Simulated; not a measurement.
Given:

```
CELL_PARAMETERS angstrom
      0.00786     2.71037     2.71037
      2.71037     0.00786     2.71037
      2.71823     2.71823     0.00000
ATOMIC_POSITIONS crystal
  K  0.00000 0.00000 0.00000
  F  0.50000 0.50000 0.50000
```

No spin polarisation.

Level of theory: Kohn–Sham DFT with the PBE functional, run with PAW and 420 eV plane waves, no spin-orbit coupling. k-mesh 11×11×11 (Γ-centred); smearing 0.05 eV (Fermi–Dirac).

Q: Predict the valence-band top at Γ (three highest levels, from the VBM).

A: 0.00, 0.00, -0.01 eV.

Q: Estimate the stress (xx, yy, zz, yz, xz, xy; compression positive).

A: (0.00, 0.00, 0.00, 0.00, 0.00, -0.08) GPa.

The levels and masses belong to the bands next to the band gap. The cells carry an imposed strain or load. No phonon test of stability was made. The cell was made from KF in the rock salt structure (space group Fm-3m, No. 225) by this change: tensor shear ε_xy = +0.29 %.
